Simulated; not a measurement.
Consider this model of liquid or glassy (it is in mid-quench) In15Ga15Zn15O60. The frame is taken from the quench, at a set temperature of 1035 K (mean kinetic temperature of the ramp that ends there 1146 K), run with the CHGNet potential and a short-range wall. O atoms were pushed apart under 1.9 Å during the dynamics, to hinder bonds among them. The volume is set by the preparation, not predicted. It is a model cell: composition and starting density were chosen by hand, and all elements were melted together. The stretch lasted under a few ps.

```
CELL_PARAMETERS angstrom
     11.14320     0.00000     0.00000
      0.00000    11.14320     0.00000
      0.00000     0.00000    11.14320
ATOMIC_POSITIONS crystal
  In 0.13907 0.34698 0.47147
  In 0.22623 0.68312 0.84578
  In 0.35526 0.12214 0.50758
  In 0.02053 0.91763 0.93535
  In 0.56412 0.00610 0.06274
  In 0.03068 0.83735 0.66372
  In 0.51609 0.71116 0.30038
  In 0.83374 0.31061 0.01450
  In 0.30717 0.77662 0.08231
  In 0.32781 0.26092 0.22588
  In 0.22020 0.53820 0.22899
  In 0.79788 0.04230 0.85266
  In 0.50767 0.02604 0.78320
  In 0.03764 0.76669 0.20241
  In 0.47491 0.61424 0.72430
  Ga 0.69553 0.51279 0.21059
  Ga 0.76588 0.76400 0.01449
  Ga 0.73417 0.80512 0.72360
  Ga 0.06719 0.15158 0.70895
  Ga 0.66478 0.16054 0.49851
  Ga 0.53939 0.34702 0.70072
  Ga 0.93185 0.57930 0.36632
  Ga 0.84062 0.30046 0.71148
  Ga 0.20096 0.58573 0.58675
  Ga 0.71911 0.50972 0.85611
  Ga 0.88121 0.27715 0.31504
  Ga 0.86937 0.04135 0.14444
  Ga 0.21145 0.31538 0.97715
  Ga 0.27763 0.29540 0.71523
  Ga 0.25153 0.77773 0.41472
  Zn 0.94933 0.56842 0.62636
  Zn 0.60761 0.20026 0.24064
  Zn 0.07612 0.42849 0.81138
  Zn 0.50738 0.30239 0.96849
  Zn 0.95918 0.05678 0.45515
  Zn 0.42718 0.98073 0.29957
  Zn 0.75356 0.91624 0.35342
  Zn 0.40044 0.46171 0.44186
  Zn 0.99223 0.54707 0.03385
  Zn 0.40905 0.53625 0.02199
  Zn 0.76462 0.71164 0.48389
  Zn 0.28501 0.06624 0.94137
  Zn 0.16037 0.00282 0.23763
  Zn 0.51986 0.89285 0.56574
  Zn 0.66818 0.45351 0.47920
  O  0.89735 0.20343 0.16536
  O  0.93877 0.07422 0.98635
  O  0.54415 0.47742 0.59333
  O  0.29254 0.61070 0.41597
  O  0.14915 0.76403 0.53547
  O  0.84571 0.43836 0.26897
  O  0.41700 0.81464 0.42872
  O  0.03190 0.33105 0.68854
  O  0.25547 0.41488 0.83816
  O  0.16901 0.91254 0.06375
  O  0.90151 0.73407 0.35371
  O  0.92587 0.76861 0.03872
  O  0.87072 0.73262 0.60623
  O  0.42077 0.65771 0.89367
  O  0.97912 0.96660 0.25747
  O  0.58316 0.75767 0.64728
  O  0.06165 0.00864 0.60096
  O  0.71348 0.69122 0.87206
  O  0.71859 0.92229 0.99063
  O  0.41299 0.94788 0.92485
  O  0.20588 0.19346 0.83863
  O  0.81205 0.49838 0.99261
  O  0.31691 0.66227 0.66603
  O  0.56916 0.43569 0.84164
  O  0.21158 0.18760 0.59304
  O  0.46131 0.86626 0.17434
  O  0.27215 0.07045 0.34929
  O  0.85121 0.46836 0.76255
  O  0.41879 0.29230 0.41144
  O  0.66734 0.95783 0.72770
  O  0.81197 0.52316 0.48846
  O  0.99910 0.22525 0.41654
  O  0.78839 0.03532 0.47489
  O  0.16953 0.63031 0.01583
  O  0.90360 0.14643 0.71089
  O  0.19294 0.36987 0.28150
  O  0.71178 0.25891 0.38120
  O  0.56633 0.14767 0.92177
  O  0.03961 0.36055 0.98150
  O  0.38395 0.61093 0.18710
  O  0.23746 0.17327 0.07850
  O  0.63413 0.80081 0.42404
  O  0.89014 0.88623 0.80145
  O  0.25463 0.41140 0.59878
  O  0.02277 0.57647 0.20907
  O  0.05541 0.53084 0.47812
  O  0.70969 0.04099 0.19273
  O  0.07897 0.60849 0.75147
  O  0.37216 0.36997 0.06137
  O  0.57351 0.51717 0.33984
  O  0.54512 0.06529 0.46591
  O  0.20638 0.81977 0.25936
  O  0.15283 0.87813 0.81973
  O  0.70300 0.68464 0.15512
  O  0.67684 0.28145 0.62975
  O  0.63860 0.37900 0.12506
  O  0.38509 0.97334 0.64283
  O  0.75497 0.26260 0.86269
  O  0.46485 0.13224 0.19251
  O  0.42769 0.23790 0.71151
```

The numbers are results of PBE, scalar-relativistic without spin-orbit coupling (plane waves to 420 eV, PAW), not measurements. Sampling: the zone centre alone; Fermi-Dirac width 0.1 eV; no spin polarisation.

**Question.** What static pressure (without the ions' kinetic part) does the frame have on this sampling and cutoff?

**Answer.** -0.06 GPa

**Question.** Give the DFT forces beside those of the CHGNet potential, and the mean absolute difference of the components.

**Answer.** 
```json
[
 {"atom": "In1", "Fx": "-1.51", "Fy": "-1.36", "Fz": "-0.09", "Fx CHGNet": "-1.47", "Fy CHGNet": "-1.42", "Fz CHGNet": "-0.10"},
 {"atom": "In2", "Fx": "-0.02", "Fy": "0.90", "Fz": "-1.53", "Fx CHGNet": "-0.07", "Fy CHGNet": "0.87", "Fz CHGNet": "-1.35"},
 {"atom": "In3", "Fx": "1.69", "Fy": "-0.56", "Fz": "0.79", "Fx CHGNet": "1.59", "Fy CHGNet": "-0.44", "Fz CHGNet": "0.70"},
 {"atom": "In4", "Fx": "0.86", "Fy": "-1.42", "Fz": "1.59", "Fx CHGNet": "0.70", "Fy CHGNet": "-1.15", "Fz CHGNet": "1.30"},
 {"atom": "In5", "Fx": "-1.01", "Fy": "-0.64", "Fz": "-0.34", "Fx CHGNet": "-0.77", "Fy CHGNet": "-0.38", "Fz CHGNet": "-0.45"},
 {"atom": "In6", "Fx": "0.25", "Fy": "0.37", "Fz": "-0.01", "Fx CHGNet": "0.26", "Fy CHGNet": "0.41", "Fz CHGNet": "-0.01"},
 {"atom": "In7", "Fx": "0.87", "Fy": "-0.22", "Fz": "-0.06", "Fx CHGNet": "0.86", "Fy CHGNet": "-0.27", "Fz CHGNet": "-0.08"},
 {"atom": "In8", "Fx": "1.02", "Fy": "0.49", "Fz": "2.02", "Fx CHGNet": "0.63", "Fy CHGNet": "0.55", "Fz CHGNet": "1.61"},
 {"atom": "In9", "Fx": "0.63", "Fy": "1.66", "Fz": "0.39", "Fx CHGNet": "0.19", "Fy CHGNet": "1.53", "Fz CHGNet": "0.62"},
 {"atom": "In10", "Fx": "1.06", "Fy": "-1.78", "Fz": "0.38", "Fx CHGNet": "1.05", "Fy CHGNet": "-1.63", "Fz CHGNet": "0.57"},
 {"atom": "In11", "Fx": "-1.09", "Fy": "1.09", "Fz": "0.62", "Fx CHGNet": "-0.95", "Fy CHGNet": "0.98", "Fz CHGNet": "0.66"},
 {"atom": "In12", "Fx": "-0.73", "Fy": "1.75", "Fz": "-0.89", "Fx CHGNet": "-0.57", "Fy CHGNet": "1.68", "Fz CHGNet": "-0.59"},
 {"atom": "In13", "Fx": "-2.04", "Fy": "0.52", "Fz": "-0.26", "Fx CHGNet": "-1.67", "Fy CHGNet": "0.66", "Fz CHGNet": "-0.34"},
 {"atom": "In14", "Fx": "-2.75", "Fy": "1.35", "Fz": "-0.20", "Fx CHGNet": "-2.48", "Fy CHGNet": "1.23", "Fz CHGNet": "-0.20"},
 {"atom": "In15", "Fx": "2.95", "Fy": "0.27", "Fz": "-0.96", "Fx CHGNet": "2.70", "Fy CHGNet": "0.23", "Fz CHGNet": "-1.08"},
 {"atom": "Ga16", "Fx": "0.08", "Fy": "-0.34", "Fz": "-0.86", "Fx CHGNet": "0.05", "Fy CHGNet": "-0.38", "Fz CHGNet": "-0.76"},
 {"atom": "Ga17", "Fx": "-1.47", "Fy": "-1.22", "Fz": "0.52", "Fx CHGNet": "-1.22", "Fy CHGNet": "-0.98", "Fz CHGNet": "0.59"},
 {"atom": "Ga18", "Fx": "0.43", "Fy": "-1.69", "Fz": "1.02", "Fx CHGNet": "0.29", "Fy CHGNet": "-1.49", "Fz CHGNet": "0.87"},
 {"atom": "Ga19", "Fx": "1.49", "Fy": "0.19", "Fz": "-1.48", "Fx CHGNet": "1.12", "Fy CHGNet": "-0.07", "Fz CHGNet": "-1.49"},
 {"atom": "Ga20", "Fx": "2.23", "Fy": "-0.33", "Fz": "1.35", "Fx CHGNet": "2.03", "Fy CHGNet": "-0.41", "Fz CHGNet": "1.50"},
 {"atom": "Ga21", "Fx": "1.98", "Fy": "0.74", "Fz": "-0.76", "Fx CHGNet": "1.77", "Fy CHGNet": "0.52", "Fz CHGNet": "-0.63"},
 {"atom": "Ga22", "Fx": "-0.44", "Fy": "-3.28", "Fz": "-0.42", "Fx CHGNet": "-0.54", "Fy CHGNet": "-3.06", "Fz CHGNet": "-0.44"},
 {"atom": "Ga23", "Fx": "-0.08", "Fy": "0.77", "Fz": "1.07", "Fx CHGNet": "-0.18", "Fy CHGNet": "0.73", "Fz CHGNet": "0.88"},
 {"atom": "Ga24", "Fx": "-1.14", "Fy": "0.26", "Fz": "-1.45", "Fx CHGNet": "-1.11", "Fy CHGNet": "0.47", "Fz CHGNet": "-1.42"},
 {"atom": "Ga25", "Fx": "1.32", "Fy": "1.55", "Fz": "0.51", "Fx CHGNet": "1.27", "Fy CHGNet": "1.27", "Fz CHGNet": "0.52"},
 {"atom": "Ga26", "Fx": "-1.51", "Fy": "0.98", "Fz": "-0.33", "Fx CHGNet": "-1.30", "Fy CHGNet": "0.87", "Fz CHGNet": "-0.19"},
 {"atom": "Ga27", "Fx": "0.83", "Fy": "0.24", "Fz": "-0.23", "Fx CHGNet": "0.65", "Fy CHGNet": "0.30", "Fz CHGNet": "-0.14"},
 {"atom": "Ga28", "Fx": "-0.64", "Fy": "-1.07", "Fz": "-0.02", "Fx CHGNet": "-0.50", "Fy CHGNet": "-0.81", "Fz CHGNet": "-0.16"},
 {"atom": "Ga29", "Fx": "-1.24", "Fy": "-0.09", "Fz": "0.72", "Fx CHGNet": "-1.02", "Fy CHGNet": "0.00", "Fz CHGNet": "0.85"},
 {"atom": "Ga30", "Fx": "1.79", "Fy": "0.20", "Fz": "0.70", "Fx CHGNet": "1.58", "Fy CHGNet": "0.26", "Fz CHGNet": "0.71"},
 {"atom": "Zn31", "Fx": "-1.50", "Fy": "-0.61", "Fz": "0.56", "Fx CHGNet": "-1.42", "Fy CHGNet": "-0.63", "Fz CHGNet": "0.56"},
 {"atom": "Zn32", "Fx": "1.73", "Fy": "1.62", "Fz": "0.78", "Fx CHGNet": "1.68", "Fy CHGNet": "1.63", "Fz CHGNet": "0.54"},
 {"atom": "Zn33", "Fx": "-0.40", "Fy": "1.37", "Fz": "1.01", "Fx CHGNet": "-0.28", "Fy CHGNet": "1.38", "Fz CHGNet": "1.11"},
 {"atom": "Zn34", "Fx": "1.07", "Fy": "0.05", "Fz": "0.68", "Fx CHGNet": "1.09", "Fy CHGNet": "0.08", "Fz CHGNet": "0.55"},
 {"atom": "Zn35", "Fx": "0.39", "Fy": "-0.11", "Fz": "1.06", "Fx CHGNet": "0.41", "Fy CHGNet": "-0.22", "Fz CHGNet": "1.01"},
 {"atom": "Zn36", "Fx": "-0.38", "Fy": "0.24", "Fz": "0.65", "Fx CHGNet": "-0.38", "Fy CHGNet": "0.29", "Fz CHGNet": "0.80"},
 {"atom": "Zn37", "Fx": "-0.77", "Fy": "0.30", "Fz": "0.08", "Fx CHGNet": "-0.79", "Fy CHGNet": "0.26", "Fz CHGNet": "-0.09"},
 {"atom": "Zn38", "Fx": "0.79", "Fy": "0.00", "Fz": "0.33", "Fx CHGNet": "0.79", "Fy CHGNet": "0.16", "Fz CHGNet": "0.28"},
 {"atom": "Zn39", "Fx": "-0.55", "Fy": "-0.46", "Fz": "-0.33", "Fx CHGNet": "-0.61", "Fy CHGNet": "-0.36", "Fz CHGNet": "-0.30"},
 {"atom": "Zn40", "Fx": "0.29", "Fy": "0.01", "Fz": "-0.53", "Fx CHGNet": "0.34", "Fy CHGNet": "-0.03", "Fz CHGNet": "-0.35"},
 {"atom": "Zn41", "Fx": "-0.87", "Fy": "-0.60", "Fz": "-1.00", "Fx CHGNet": "-0.80", "Fy CHGNet": "-0.78", "Fz CHGNet": "-1.02"},
 {"atom": "Zn42", "Fx": "-0.26", "Fy": "-0.70", "Fz": "0.51", "Fx CHGNet": "-0.36", "Fy CHGNet": "-0.62", "Fz CHGNet": "0.52"},
 {"atom": "Zn43", "Fx": "-0.36", "Fy": "0.15", "Fz": "-0.85", "Fx CHGNet": "-0.33", "Fy CHGNet": "0.13", "Fz CHGNet": "-0.85"},
 {"atom": "Zn44", "Fx": "-0.42", "Fy": "-0.33", "Fz": "-1.51", "Fx CHGNet": "-0.48", "Fy CHGNet": "-0.22", "Fz CHGNet": "-1.48"},
 {"atom": "Zn45", "Fx": "-0.74", "Fy": "-1.02", "Fz": "-0.72", "Fx CHGNet": "-0.68", "Fy CHGNet": "-1.00", "Fz CHGNet": "-0.78"},
 {"atom": "O46", "Fx": "-0.45", "Fy": "1.63", "Fz": "0.43", "Fx CHGNet": "-0.33", "Fy CHGNet": "1.43", "Fz CHGNet": "0.49"},
 {"atom": "O47", "Fx": "-0.95", "Fy": "-0.44", "Fz": "0.23", "Fx CHGNet": "-0.93", "Fy CHGNet": "-0.44", "Fz CHGNet": "0.25"},
 {"atom": "O48", "Fx": "-2.04", "Fy": "0.54", "Fz": "0.85", "Fx CHGNet": "-2.10", "Fy CHGNet": "0.58", "Fz CHGNet": "0.86"},
 {"atom": "O49", "Fx": "-0.35", "Fy": "-2.28", "Fz": "-0.28", "Fx CHGNet": "-0.30", "Fy CHGNet": "-2.33", "Fz CHGNet": "-0.27"},
 {"atom": "O50", "Fx": "-0.97", "Fy": "-0.77", "Fz": "0.65", "Fx CHGNet": "-0.89", "Fy CHGNet": "-0.73", "Fz CHGNet": "0.34"},
 {"atom": "O51", "Fx": "0.25", "Fy": "0.81", "Fz": "0.15", "Fx CHGNet": "0.19", "Fy CHGNet": "0.59", "Fz CHGNet": "0.18"},
 {"atom": "O52", "Fx": "-1.50", "Fy": "1.16", "Fz": "-0.90", "Fx CHGNet": "-1.41", "Fy CHGNet": "0.97", "Fz CHGNet": "-1.12"},
 {"atom": "O53", "Fx": "-0.68", "Fy": "-1.46", "Fz": "-1.67", "Fx CHGNet": "-0.61", "Fy CHGNet": "-1.67", "Fz CHGNet": "-1.67"},
 {"atom": "O54", "Fx": "0.19", "Fy": "0.46", "Fz": "0.98", "Fx CHGNet": "0.29", "Fy CHGNet": "0.52", "Fz CHGNet": "1.06"},
 {"atom": "O55", "Fx": "0.02", "Fy": "0.37", "Fz": "0.22", "Fx CHGNet": "0.10", "Fy CHGNet": "0.20", "Fz CHGNet": "0.30"},
 {"atom": "O56", "Fx": "0.05", "Fy": "1.70", "Fz": "-0.75", "Fx CHGNet": "-0.08", "Fy CHGNet": "1.70", "Fz CHGNet": "-0.71"},
 {"atom": "O57", "Fx": "2.15", "Fy": "0.22", "Fz": "0.51", "Fx CHGNet": "1.91", "Fy CHGNet": "0.06", "Fz CHGNet": "0.47"},
 {"atom": "O58", "Fx": "0.28", "Fy": "1.02", "Fz": "2.65", "Fx CHGNet": "0.34", "Fy CHGNet": "1.06", "Fz CHGNet": "2.74"},
 {"atom": "O59", "Fx": "-1.14", "Fy": "-0.20", "Fz": "2.16", "Fx CHGNet": "-1.01", "Fy CHGNet": "-0.42", "Fz CHGNet": "1.71"},
 {"atom": "O60", "Fx": "-0.12", "Fy": "0.11", "Fz": "-0.36", "Fx CHGNet": "-0.02", "Fy CHGNet": "0.14", "Fz CHGNet": "-0.40"},
 {"atom": "O61", "Fx": "0.91", "Fy": "-1.65", "Fz": "1.34", "Fx CHGNet": "1.12", "Fy CHGNet": "-1.56", "Fz CHGNet": "1.57"},
 {"atom": "O62", "Fx": "-0.53", "Fy": "0.64", "Fz": "-0.57", "Fx CHGNet": "-0.39", "Fy CHGNet": "0.61", "Fz CHGNet": "-0.52"},
 {"atom": "O63", "Fx": "-0.15", "Fy": "-0.49", "Fz": "-1.66", "Fx CHGNet": "-0.20", "Fy CHGNet": "-0.23", "Fz CHGNet": "-1.64"},
 {"atom": "O64", "Fx": "-0.16", "Fy": "0.26", "Fz": "-0.23", "Fx CHGNet": "-0.12", "Fy CHGNet": "0.24", "Fz CHGNet": "-0.39"},
 {"atom": "O65", "Fx": "-0.24", "Fy": "0.28", "Fz": "1.11", "Fx CHGNet": "-0.15", "Fy CHGNet": "0.19", "Fz CHGNet": "1.10"},
 {"atom": "O66", "Fx": "-1.15", "Fy": "-1.53", "Fz": "-0.29", "Fx CHGNet": "-1.02", "Fy CHGNet": "-1.46", "Fz CHGNet": "-0.26"},
 {"atom": "O67", "Fx": "1.14", "Fy": "0.08", "Fz": "1.43", "Fx CHGNet": "1.14", "Fy CHGNet": "0.17", "Fz CHGNet": "1.44"},
 {"atom": "O68", "Fx": "-0.70", "Fy": "0.71", "Fz": "1.08", "Fx CHGNet": "-0.62", "Fy CHGNet": "0.42", "Fz CHGNet": "1.24"},
 {"atom": "O69", "Fx": "-0.58", "Fy": "0.46", "Fz": "0.19", "Fx CHGNet": "-0.47", "Fy CHGNet": "0.45", "Fz CHGNet": "0.22"},
 {"atom": "O70", "Fx": "-1.51", "Fy": "1.08", "Fz": "0.44", "Fx CHGNet": "-1.43", "Fy CHGNet": "1.10", "Fz CHGNet": "0.60"},
 {"atom": "O71", "Fx": "0.20", "Fy": "-0.50", "Fz": "-0.45", "Fx CHGNet": "0.23", "Fy CHGNet": "-0.57", "Fz CHGNet": "-0.59"},
 {"atom": "O72", "Fx": "0.19", "Fy": "-0.31", "Fz": "-1.10", "Fx CHGNet": "0.19", "Fy CHGNet": "-0.33", "Fz CHGNet": "-1.11"},
 {"atom": "O73", "Fx": "-0.26", "Fy": "-0.29", "Fz": "-1.82", "Fx CHGNet": "-0.28", "Fy CHGNet": "-0.30", "Fz CHGNet": "-1.82"},
 {"atom": "O74", "Fx": "-0.78", "Fy": "-0.04", "Fz": "-0.69", "Fx CHGNet": "-0.88", "Fy CHGNet": "-0.14", "Fz CHGNet": "-0.75"},
 {"atom": "O75", "Fx": "0.93", "Fy": "1.28", "Fz": "0.24", "Fx CHGNet": "1.03", "Fy CHGNet": "0.91", "Fz CHGNet": "0.30"},
 {"atom": "O76", "Fx": "1.93", "Fy": "1.84", "Fz": "0.38", "Fx CHGNet": "1.98", "Fy CHGNet": "1.80", "Fz CHGNet": "0.35"},
 {"atom": "O77", "Fx": "0.04", "Fy": "0.53", "Fz": "-0.02", "Fx CHGNet": "-0.07", "Fy CHGNet": "0.46", "Fz CHGNet": "-0.21"},
 {"atom": "O78", "Fx": "0.37", "Fy": "0.00", "Fz": "-0.23", "Fx CHGNet": "0.21", "Fy CHGNet": "0.13", "Fz CHGNet": "-0.24"},
 {"atom": "O79", "Fx": "0.49", "Fy": "0.01", "Fz": "1.16", "Fx CHGNet": "0.51", "Fy CHGNet": "0.16", "Fz CHGNet": "1.06"},
 {"atom": "O80", "Fx": "-1.38", "Fy": "-0.98", "Fz": "0.64", "Fx CHGNet": "-1.36", "Fy CHGNet": "-0.80", "Fz CHGNet": "0.80"},
 {"atom": "O81", "Fx": "-0.72", "Fy": "-0.26", "Fz": "0.91", "Fx CHGNet": "-0.84", "Fy CHGNet": "-0.17", "Fz CHGNet": "0.96"},
 {"atom": "O82", "Fx": "0.60", "Fy": "1.17", "Fz": "-1.90", "Fx CHGNet": "0.59", "Fy CHGNet": "1.09", "Fz CHGNet": "-1.96"},
 {"atom": "O83", "Fx": "-0.29", "Fy": "-0.51", "Fz": "0.56", "Fx CHGNet": "-0.50", "Fy CHGNet": "-0.59", "Fz CHGNet": "0.66"},
 {"atom": "O84", "Fx": "0.55", "Fy": "1.40", "Fz": "-0.04", "Fx CHGNet": "0.37", "Fy CHGNet": "1.21", "Fz CHGNet": "0.10"},
 {"atom": "O85", "Fx": "0.17", "Fy": "0.91", "Fz": "-1.54", "Fx CHGNet": "0.08", "Fy CHGNet": "0.83", "Fz CHGNet": "-1.57"},
 {"atom": "O86", "Fx": "-0.33", "Fy": "0.54", "Fz": "-0.20", "Fx CHGNet": "-0.39", "Fy CHGNet": "0.64", "Fz CHGNet": "-0.28"},
 {"atom": "O87", "Fx": "1.60", "Fy": "0.58", "Fz": "-1.37", "Fx CHGNet": "1.43", "Fy CHGNet": "0.63", "Fz CHGNet": "-1.37"},
 {"atom": "O88", "Fx": "-0.33", "Fy": "-0.90", "Fz": "-1.05", "Fx CHGNet": "-0.61", "Fy CHGNet": "-0.89", "Fz CHGNet": "-1.15"},
 {"atom": "O89", "Fx": "0.44", "Fy": "3.11", "Fz": "-1.46", "Fx CHGNet": "0.48", "Fy CHGNet": "2.97", "Fz CHGNet": "-1.43"},
 {"atom": "O90", "Fx": "1.80", "Fy": "0.17", "Fz": "0.26", "Fx CHGNet": "1.58", "Fy CHGNet": "0.20", "Fz CHGNet": "0.13"},
 {"atom": "O91", "Fx": "0.64", "Fy": "-0.70", "Fz": "0.62", "Fx CHGNet": "0.69", "Fy CHGNet": "-0.63", "Fz CHGNet": "0.65"},
 {"atom": "O92", "Fx": "-0.35", "Fy": "-0.34", "Fz": "1.13", "Fx CHGNet": "-0.42", "Fy CHGNet": "-0.39", "Fz CHGNet": "1.25"},
 {"atom": "O93", "Fx": "0.23", "Fy": "-0.46", "Fz": "-1.14", "Fx CHGNet": "0.29", "Fy CHGNet": "-0.50", "Fz CHGNet": "-1.07"},
 {"atom": "O94", "Fx": "-0.35", "Fy": "0.53", "Fz": "-0.41", "Fx CHGNet": "-0.16", "Fy CHGNet": "0.54", "Fz CHGNet": "-0.48"},
 {"atom": "O95", "Fx": "0.12", "Fy": "1.22", "Fz": "-0.51", "Fx CHGNet": "0.11", "Fy CHGNet": "1.20", "Fz CHGNet": "-0.36"},
 {"atom": "O96", "Fx": "-2.53", "Fy": "-1.41", "Fz": "-0.28", "Fx CHGNet": "-2.18", "Fy CHGNet": "-1.21", "Fz CHGNet": "-0.34"},
 {"atom": "O97", "Fx": "0.27", "Fy": "-0.88", "Fz": "0.93", "Fx CHGNet": "0.49", "Fy CHGNet": "-0.73", "Fz CHGNet": "0.84"},
 {"atom": "O98", "Fx": "0.52", "Fy": "-1.73", "Fz": "-1.16", "Fx CHGNet": "0.61", "Fy CHGNet": "-1.56", "Fz CHGNet": "-0.93"},
 {"atom": "O99", "Fx": "-0.96", "Fy": "-1.12", "Fz": "0.73", "Fx CHGNet": "-0.94", "Fy CHGNet": "-1.12", "Fz CHGNet": "0.72"},
 {"atom": "O100", "Fx": "1.24", "Fy": "-1.11", "Fz": "-0.80", "Fx CHGNet": "1.10", "Fy CHGNet": "-0.98", "Fz CHGNet": "-0.81"},
 {"atom": "O101", "Fx": "-0.13", "Fy": "-1.47", "Fz": "-0.59", "Fx CHGNet": "-0.03", "Fy CHGNet": "-1.28", "Fz CHGNet": "-0.46"},
 {"atom": "O102", "Fx": "0.77", "Fy": "1.09", "Fz": "0.05", "Fx CHGNet": "0.83", "Fy CHGNet": "1.07", "Fz CHGNet": "0.10"},
 {"atom": "O103", "Fx": "0.52", "Fy": "-1.04", "Fz": "-0.76", "Fx CHGNet": "0.55", "Fy CHGNet": "-1.02", "Fz CHGNet": "-0.71"},
 {"atom": "O104", "Fx": "0.45", "Fy": "-0.84", "Fz": "-0.40", "Fx CHGNet": "0.46", "Fy CHGNet": "-0.91", "Fz CHGNet": "-0.44"},
 {"atom": "O105", "Fx": "0.74", "Fy": "-1.45", "Fz": "0.05", "Fx CHGNet": "0.78", "Fy CHGNet": "-1.43", "Fz CHGNet": "0.12"}
]
```
(forces in eV/Å)
Mean absolute difference 0.101 eV/Å against an r.m.s. DFT component of 1.00 eV/Å.
